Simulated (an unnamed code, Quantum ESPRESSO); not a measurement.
A Quantum ESPRESSO input for a self-consistent single point of YMg (P-3m1, 4 atoms in the cell) (DFT, LDA (PZ), spin-orbit coupling, plane waves, PseudoDojo fully relativistic norm-conserving (PBE) pseudopotentials):

```fortran
&CONTROL
  calculation = 'scf'
  prefix = 'pwscf'
  outdir = './tmp'
  pseudo_dir = './'
  tprnfor = .true.
  tstress = .true.
/
&SYSTEM
  ibrav = 0
  nat = 4
  ntyp = 2
  ecutwfc = 85
  occupations = 'smearing'
  smearing = 'gauss'
  degauss = 0.0147
  noncolin = .true.
  lspinorb = .true.
  input_dft = 'pz'
/
&ELECTRONS
  conv_thr = 1.0e-11
/
ATOMIC_SPECIES
Y     88.9058  Y.upf
Mg    24.3050  Mg.upf
ATOMIC_POSITIONS {crystal}
Y     0.66666667    0.33333333    0.87089000
Y     0.33333333    0.66666667    0.12911000
Mg    0.33333333    0.66666667    0.61802000
Mg    0.66666667    0.33333333    0.38198000
K_POINTS {automatic}
8 8 2  0 0 0
CELL_PARAMETERS {angstrom}
   3.41704994     0.00000000     0.00000000
  -1.70852497     2.95925205     0.00000000
   0.00000000     0.00000000    11.24178000
```

Q: Translate this input to the unnamed code.

A: This is the input that was run; spellings and numerical settings could be chosen otherwise.

Unnamed-code input:
```yaml
# YMg
crystal:
  lattice:
    - [3.417050, 0.000000, 0.000000]
    - [-1.708525, 2.959252, 0.000000]
    - [0.000000, 0.000000, 11.241780]
  atoms:
    - { symbol: Y, position_ang: [1.708527, 0.986416, 9.790354] }
    - { symbol: Y, position_ang: [-0.000002, 1.972836, 1.451426] }
    - { symbol: Mg, position_ang: [-0.000002, 1.972836, 6.947645] }
    - { symbol: Mg, position_ang: [1.708527, 0.986416, 4.294135] }
kpoints:
  mp_grid: { grid: [8, 8, 2] }
hamiltonian:
  xc: lda
  pseudopotentials: { paw: { folder: ./paw }, kind: paw_fr }
magnetization:
  noncollinear: true
  spin_orbit: true
scf:
  occupations: { method: gaussian, width: 0.2 eV }
output:
  forces: true
  eigenvalues: true
  stress: true
```

Basis, cutoffs, solver keys and any potentials are the target program's own. This input uses DFT, LDA (PW92) with spin-orbit coupling, plane waves, PAW files made with PBE. LDA parametrisations can differ slightly between programs.

The starting cell comes from a database of computed structures (which also holds hypothetical and non-ambient phases and stackings), without a prior relaxation at this level.
